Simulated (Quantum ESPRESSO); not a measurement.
Output of a Quantum ESPRESSO run (abridged):

```
     Message from routine setup:
     using ibrav=0 with symmetry is DISCOURAGED, use correct ibrav instead
     G-vector sticks info
     --------------------
     sticks:   dense  smooth     PW     G-vecs:    dense   smooth      PW
     Sum        2867    1439    505                61281    21641    4481

     bravais-lattice index     =            0
     lattice parameter (alat)  =      10.3120  a.u.
     unit-cell volume          =     452.9890 (a.u.)^3
     number of atoms/cell      =            6
     number of atomic types    =            2
     number of electrons       =        48.00
     number of Kohn-Sham states=           26
     kinetic-energy cutoff     =      50.0000  Ry
     charge density cutoff     =     400.0000  Ry
     scf convergence threshold =      1.0E-10
     mixing beta               =       0.7000
     number of iterations used =            8  plain     mixing
     Exchange-correlation= SLA  PW   PBE  PBE
                           (   1   4   3   4   0   0   0)

     crystal axes: (cart. coord. in units of alat)
               a(1) = (  -0.343777   0.343777   0.873862 )
               a(2) = (   0.343777  -0.343777   0.873862 )
               a(3) = (   0.343777   0.343777  -0.873862 )

     reciprocal axes: (cart. coord. in units 2 pi/alat)
               b(1) = (  0.000000  1.454433  0.572173 )
               b(2) = (  1.454433  0.000000  0.572173 )
               b(3) = (  1.454433  1.454433  0.000000 )

     ./ti_pbe_v1.4.uspp.F.UPF
     Pseudo is Ultrasoft + core correction, Zval = 12.0
     Using radial grid of  851 points,  6 beta functions with:
     Q(r) pseudized with  6 coefficients,  rinner =    1.000   1.000   1.000
                                                       1.000   1.000

     ./o_pbe_v1.2.uspp.F.UPF
     Pseudo is Ultrasoft + core correction, Zval =  6.0
     Using radial grid of  737 points,  5 beta functions with:
   [... lines left out ...]
         6        O      tau(   6) = (   0.0000000   0.3437767   0.0748900  )

   Crystallographic axes

     site n.     atom                  positions (cryst. coord.)
         1        Ti     tau(   1) = (  0.0000000  0.0000000  0.0000000  )
         2        Ti     tau(   2) = (  0.7500000  0.2500000  0.5000000  )
         3        O      tau(   3) = (  0.9571500  0.4571500  0.5000000  )
         4        O      tau(   4) = (  0.2071500  0.2071500  0.0000000  )
         5        O      tau(   5) = (  0.7928500  0.7928500  0.0000000  )
         6        O      tau(   6) = (  0.5428500  0.0428500  0.5000000  )

     number of k points=    30
                       cart. coord. in units 2pi/alat
        k(    1) = (   0.0000000   0.0000000   0.0000000), wk =   0.0092593
        k(    2) = (   0.2424054   0.2424054   0.0000000), wk =   0.0370370
        k(    3) = (   0.4848109   0.4848109   0.0000000), wk =   0.0370370
   [... 27 lines left out ...]

     Dense  grid:    61281 G-vectors     FFT dimensions: (  72,  72,  72)

     Smooth grid:    21641 G-vectors     FFT dimensions: (  48,  48,  48)

     Initial potential from superposition of free atoms

     starting charge      45.9999, renormalised to      48.0000

     negative rho (up, down):  2.909E-03 0.000E+00
     Self-consistent Calculation

     iteration #  1     ecut=    50.00 Ry     beta= 0.70
     Davidson diagonalization with overlap

---- Real-time Memory Report at c_bands before calling an iterative solver
           249 MiB given to the printing process from OS
            87 MiB allocation reported by mallinfo(arena+hblkhd)
------------------
     ethr =  1.00E-02,  avg # of iterations =  2.0

     negative rho (up, down):  4.697E-03 0.000E+00

     total energy              =    -367.72559261 Ry
     estimated scf accuracy    <       1.27203455 Ry

     iteration #  2     ecut=    50.00 Ry     beta= 0.70
     Davidson diagonalization with overlap

---- Real-time Memory Report at c_bands before calling an iterative solver
           297 MiB given to the printing process from OS
           111 MiB allocation reported by mallinfo(arena+hblkhd)
------------------
     ethr =  2.65E-03,  avg # of iterations =  6.1

     negative rho (up, down):  1.718E-03 0.000E+00

     total energy              =    -364.87806225 Ry
   [... lines left out ...]
     estimated scf accuracy    <       0.31580463 Ry

   [... 10 blocks of this kind left out ...]

     iteration # 14     ecut=    50.00 Ry     beta= 0.70
     Davidson diagonalization with overlap

---- Real-time Memory Report at c_bands before calling an iterative solver
           303 MiB given to the printing process from OS
           116 MiB allocation reported by mallinfo(arena+hblkhd)
------------------
     ethr =  1.11E-10,  avg # of iterations =  4.0

     negative rho (up, down):  2.812E-03 0.000E+00

     total energy              =    -368.46001633 Ry
     estimated scf accuracy    <          5.4E-09 Ry

     iteration # 15     ecut=    50.00 Ry     beta= 0.70
     Davidson diagonalization with overlap

---- Real-time Memory Report at c_bands before calling an iterative solver
           303 MiB given to the printing process from OS
           116 MiB allocation reported by mallinfo(arena+hblkhd)
------------------
     ethr =  1.13E-11,  avg # of iterations =  3.8

     negative rho (up, down):  2.812E-03 0.000E+00
     End of self-consistent calculation

          k = 0.0000 0.0000 0.0000 (  2677 PWs)   bands (ev):

   -48.7399 -48.6756 -25.2459 -24.9947 -24.9947 -24.9205 -24.9205 -24.8253
   -10.1623  -9.1110  -8.9712  -8.6178   3.4902   3.6618   3.6618   4.0362
     5.4328   5.4328   5.5093   6.7325   6.7598   6.7598   7.0510   7.0510
     9.7208  10.4569

     occupation numbers
     1.0000   1.0000   1.0000   1.0000   1.0000   1.0000   1.0000   1.0000
     1.0000   1.0000   1.0000   1.0000   1.0000   1.0000   1.0000   1.0000
     1.0000   1.0000   1.0000   1.0000   1.0000   1.0000   1.0000   1.0000
     0.0000   0.0000

          k = 0.2424 0.2424 0.0000 (  2697 PWs)   bands (ev):

   -48.7345 -48.6788 -25.2428 -25.0437 -25.0121 -24.9496 -24.9200 -24.8193
    -9.8932  -8.9493  -8.8545  -8.5375   3.1892   3.3710   3.4392   4.0900
     4.9519   5.5195   5.6611   5.9972   6.1939   6.3256   6.8628   7.2806
    10.5576  10.6885

     occupation numbers
     1.0000   1.0000   1.0000   1.0000   1.0000   1.0000   1.0000   1.0000
     1.0000   1.0000   1.0000   1.0000   1.0000   1.0000   1.0000   1.0000
     1.0000   1.0000   1.0000   1.0000   1.0000   1.0000   1.0000   1.0000
     0.0000   0.0000

   [... 28 blocks of this kind left out ...]

     highest occupied, lowest unoccupied level (ev):     7.4719    9.7208

!    total energy              =    -368.46001634 Ry
     estimated scf accuracy    <          3.5E-11 Ry

     The total energy is the sum of the following terms:
     one-electron contribution =    -158.89711477 Ry
     hartree contribution      =     101.15610429 Ry
     xc contribution           =     -65.40988557 Ry
     ewald contribution        =    -245.30912029 Ry

     convergence has been achieved in  15 iterations

     negative rho (up, down):  2.812E-03 0.000E+00

     Forces acting on atoms (cartesian axes, Ry/au):

     atom    1 type  1   force =     0.00000000    0.00000000   -0.00000000
     atom    2 type  1   force =    -0.00000000    0.00000000    0.00000000
     atom    3 type  2   force =     0.00000000    0.00000000    0.00778330
     atom    4 type  2   force =    -0.00000000    0.00000000    0.00778330
     atom    5 type  2   force =     0.00000000    0.00000000   -0.00778330
     atom    6 type  2   force =     0.00000000    0.00000000   -0.00778330

     Total force =     0.015567     Total SCF correction =     0.000000

     negative rho (up, down):  2.812E-03 0.000E+00
          total   stress  (Ry/bohr**3)                   (kbar)     P=       92.74
   0.00062362  -0.00000000   0.00000000           91.74       -0.00        0.00
  -0.00000000   0.00062362   0.00000000           -0.00       91.74        0.00
   0.00000000  -0.00000000   0.00064407            0.00       -0.00       94.75

   JOB DONE.
```

Problem. Write an input that gives this output.

Solution. Other spellings and defaults could give the same log, and not every line can be read from it. The input that was run (DFT, PBE, plane waves, GBRV 1.5 ultrasoft (PBE) pseudopotentials):

```fortran
&CONTROL
 calculation = 'scf'
 outdir = './tmp/'
 pseudo_dir = './'
 verbosity = 'high'
 tprnfor = .true.
 tstress = .true.
/
&SYSTEM
 ibrav = 0
 nat = 6
 ntyp = 2
 ecutwfc = 50
 ecutrho = 400
 occupations = 'fixed'
 nbnd = 26
/
&ELECTRONS
 conv_thr = 1.0d-10
/
ATOMIC_SPECIES
Ti    47.8670  ti_pbe_v1.4.uspp.F.UPF
O     15.9990  o_pbe_v1.2.uspp.F.UPF
ATOMIC_POSITIONS {crystal}
Ti    0.00000000    0.00000000    0.00000000
Ti    0.75000000    0.25000000    0.50000000
O     0.95715000    0.45715000    0.50000000
O     0.20715000    0.20715000    0.00000000
O     0.79285000    0.79285000    0.00000000
O     0.54285000    0.04285000    0.50000000
K_POINTS {automatic}
6 6 6  0 0 0
CELL_PARAMETERS {bohr}
  -3.54503361     3.54503361     9.01128942
   3.54503361    -3.54503361     9.01128942
   3.54503361     3.54503361    -9.01128942
```

The starting cell comes from a database of computed structures (which also holds hypothetical and non-ambient phases and stackings), without a prior relaxation at this level. Its lattice was rescaled by a random factor within 2.5 % of one. With a pressure of about 9 GPa the cell is away from its equilibrium volume at this level.
